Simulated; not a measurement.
Worked example: zone-centre phonon calculation of TiB2Mo (Amm2, 4 atoms in the cell).

Method: LDA (PW92), PAW files made with PBE (plane waves).

```
CELL_PARAMETERS angstrom
      3.11544     0.00000     0.00000
      0.00000     1.60565     4.26666
      0.00000    -1.60565     4.26666
ATOMIC_POSITIONS crystal
  Ti 0.00000 0.14730 0.14730
  B  0.50000 0.55875 0.55875
  B  0.00000 0.43994 0.43994
  Mo 0.50000 0.85402 0.85402
```

Reference input (self-consistent single point, DFT, LDA (PW92), plane waves, PAW files made with PBE): basis.ecutwfc = 30.9 Ry; kpoints.mp_grid.grid = 10 10 10; hamiltonian.xc = lda; hamiltonian.pseudopotentials = {kind: paw} (the program's default PAW files); scf.occupations.method = fermi_dirac; scf.occupations.width = 0.0073 Ry. This run's input differs from it in these lines:

```diff
@@ -20,6 +20,4 @@
   occupations: { method: fermi_dirac, width: 0.0073 Ry }
-output:
-  forces: true
-  eigenvalues: true
-  stress: true
+phonons:
+  method: dfpt
```

Output, abridged:

```
SCF iter   1: F=—  HF=-7596.055595 eV  |F-HF|=—  |Δ(HF+E_count)|=         —  Δρ=9.95e-3  dr2=8.06e-2  ethr=1.77e-3  ⟨swp⟩=4.6  Hψ=14633  notcnv=0
all-band conjugate gradients solve this SCF's bands
preconditioner: auto → Kerker (q_TF=auto, 2.600 Å⁻¹)
   [... lines left out ...]
SCF converged after 9 iterations
Free energy (F): -7596.045090 eV
Internal energy: -7596.015875 eV  (E = F + TS)
E sigma→0 (E₀):  -7596.030483 eV
Entropy (-TS):   -0.029215 eV (-7.304 meV/atom)
Fermi energy:    16.320968 eV
--- Phonons (Γ-DFPT): 12 representative perturbations + reference, on 186 of 1000 k-points (Σ response iterations 36) ---
  k mesh reduced under 4 symmetry operations, with k and −k counted as one. Each operation leaves every solved displacement unchanged or reverses it
  ASR residual: 2.932e-4 → 0.000e0 eV/Å²; symmetrization residual: 1.725e-6 eV/Å²
  ASR residual per site (eV/Å²): 2.93e-4 2.20e-5 2.26e-5 2.19e-4
  Γ frequencies (cm⁻¹): 0.00 0.00 0.00 237.36 237.97 289.97 450.27 493.10 523.02 536.66 571.55 606.88
  non-analytic LO–TO correction: not included (Born effective charges unavailable; polar crystals: no LO–TO splitting at Γ)
```

The run converged in 9 iterations. 

Summary of the result:
- Free energy E − TS (on the zero of these files) = -7596.0451 eV
- Fermi level (on the code's own zero) = 16.32 eV
- Zone-centre frequencies (cm⁻¹; negative means imaginary) = 0, 0, 0, 237, 238, 290, 450, 493, 523, 537, 572, 607

The starting cell comes from a database of computed structures (which also holds hypothetical and non-ambient phases and stackings), without a prior relaxation at this level. Its lattice was rescaled by a random factor within 2.5 % of one. Spin polarisation is off.

Cost on one core of a shared machine: roughly 4 min.

Keys are those of the program.
